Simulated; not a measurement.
A 55-atom cell of F interstitial in bcc W, charge 0, off equilibrium (a step of a relaxation). Calculation: PBE, PAW (plane waves to 420 eV). 4×4×4 shifted k-points, no spin polarisation. The relaxation began from host sites. No random moves were made, so the site's symmetry is held. Other starts of this defect can end lower.

```
55
Lattice="9.553 0.000 0.000 0.000 9.553 0.000 0.000 0.000 9.553" Properties=species:S:1:pos:R:3 pbc="T T T"
W      0.000    -0.054    -0.189
W      1.781     1.646     1.592
W      0.000    -0.054     3.373
W      1.606     1.610     4.780
W      0.000    -0.008     6.369
W      1.606     1.610     7.957
W      0.000     3.294    -0.053
W      1.610     4.790     1.592
W      0.000     3.294     3.238
W      1.606     4.791     4.797
W      0.000     3.196     6.369
W      1.606     4.791     7.940
W      0.000     6.354    -0.018
W      1.646     7.851     1.592
W      0.000     6.354     3.202
W      1.609     7.926     4.807
W      0.000     6.355     6.369
W      1.609     7.926     7.930
W      3.188    -0.018    -0.014
W      4.776     1.600     1.592
W      3.188    -0.018     3.199
W      4.776     1.590     4.777
W      3.185     0.003     6.369
W      4.776     1.590     7.960
W      3.215     3.220    -0.017
W      4.776     4.790     1.592
W      3.215     3.220     3.201
W      4.776     4.791     4.795
W      3.190     3.188     6.369
W      4.776     4.791     7.942
W      3.205     6.354    -0.014
W      4.776     7.949     1.592
W      3.205     6.354     3.198
W      4.776     7.957     4.782
W      3.203     6.354     6.369
W      4.776     7.957     7.955
W      6.365    -0.018    -0.014
W      7.772     1.646     1.592
W      6.365    -0.018     3.199
W      7.947     1.610     4.780
W      6.367     0.003     6.369
W      7.947     1.610     7.957
W      6.338     3.220    -0.017
W      7.943     4.790     1.592
W      6.338     3.220     3.201
W      7.947     4.791     4.797
W      6.363     3.188     6.369
W      7.947     4.791     7.940
W      6.348     6.354    -0.014
W      7.907     7.851     1.592
W      6.348     6.354     3.198
W      7.944     7.926     4.807
W      6.350     6.354     6.369
W      7.944     7.926     7.930
F      0.000     0.796     1.592
```

Q: Which atoms (counted from 1) feel the largest forces, and how much energy is released by the end of this relaxation?

A: 
| atom | Fx | Fy | Fz | size (eV/Å) |
|---|---|---|---|---|
| W1 | 0.00 | -1.14 | -1.33 | 1.75 |
| W2 | 1.33 | 1.14 | 0.00 | 1.75 |
| W3 | 0.00 | -1.14 | 1.33 | 1.75 |
| W38 | -1.33 | 1.14 | 0.00 | 1.75 |
Relaxation lowers the energy by 0.47 eV.
